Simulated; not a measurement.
The slab is Si(111) 1x1 surface, 6 top atoms, 3 bilayers, bottom bilayer H-capped and fixed, every top atom capped by H; cell 11.5 x 6.6 Å; one H replaced by SH; about 7 Å thick over the host's atoms, 18 atoms held. All values below come from PBE-D3(BJ) (plane waves to 420 eV, PAW). Sampling: 1x2x1 k points. The slab states were run without spin polarisation. Slab thickness, cell and mesh are as stated and are not converged limits. All energies are electronic energies at 0 K, without vibrations. Each state was relaxed from one prepared geometry.

End state of this step: TMA, bound to one S-H group, takes the H of a neighbouring group, which it binds too. Atoms near the product:

```
atom     x (Å)  y (Å)   z (Å)
------  ------  -----  ------
H(14)    0.019  0.067  11.021
H(15)   -0.530  2.139  12.781
Si(32)  -1.898  3.343   9.530
H(45)   -3.843  0.036  11.027
H(46)   -1.944  3.344  11.031
Al(a0)   2.776  3.385  12.038
C(a1)    2.172  5.031  12.922
H(a2)    1.982  5.871  12.246
H(a3)    1.211  4.777  13.402
H(a4)    2.843  5.380  13.719
C(a5)    2.930  1.791  13.175
H(a6)    1.955  1.336  13.390
H(a7)    3.578  1.002  12.776
H(a8)    3.358  2.116  14.138
C(a9)   -1.131  1.448  13.382
H(a10)  -0.533  0.563  13.623
H(a11)  -1.444  1.947  14.307
H(a12)  -2.016  1.149  12.809
```

Question: What energy does it take to move CH4 into the gas, one a cell, with the surface relaxed behind it, and what are its closest contacts before it leaves?

Answer: 0.16 eV. Its closest contacts to the rest of the cell: H(15)...H(46) 2.55 Å, H(a10)...H(a6) 2.62 Å, H(15)...H(a6) 2.68 Å.

Here TMA is trimethylaluminium monomer, Al(CH3)3.
